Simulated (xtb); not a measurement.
xtb 6.7.1, GFN2-xTB: Al2(mu-H)2(H)4 ([AlH3].[AlH3]), 8 atoms. The geometry is a generated start, not checked to be a minimum at this level.

- run flags = --grad
- method = GFN2-xTB
- --acc = 1 (default)
- --etemp (K) = 300 (default)
- basis functions = 26
- valence electrons = 12

```xyz
8

Al     1.3494    -0.0096    -0.0023
Al    -1.3520     0.0094     0.0078
H     -0.0025     1.2109     0.0271
H      2.1588    -0.0008     1.3190
H      2.0803    -0.0089    -1.3672
H      0.0078    -1.2146     0.0342
H     -2.1510     0.0100     1.3346
H     -2.0908     0.0037    -1.3532
```

One run each on 1 thread. Values of broydamp tried: 0.02, 0.05, 0.1, 0.2, 0.4 (default), 0.6, 0.8, 1.

Problem. Which value of broydamp needs the fewest SCC iterations, and what happens away from it?

Solution. Fewest SCC iterations, within one of each other: 0.4 (default) with 13, 0.6 with 12, 0.8 with 12, 1 with 13. The count rises to 28 at 0.02. All converge to one solution.

```json
[
 {"broydamp": "0.02", "SCC iterations": "28", "end": "same solution"},
 {"broydamp": "0.05", "SCC iterations": "25", "end": "same solution"},
 {"broydamp": "0.1", "SCC iterations": "23", "end": "same solution"},
 {"broydamp": "0.2", "SCC iterations": "19", "end": "same solution"},
 {"broydamp": "0.4 (default)", "SCC iterations": "13", "end": "same solution"},
 {"broydamp": "0.6", "SCC iterations": "12", "end": "same solution"},
 {"broydamp": "0.8", "SCC iterations": "12", "end": "same solution"},
 {"broydamp": "1", "SCC iterations": "13", "end": "same solution"}
]
```
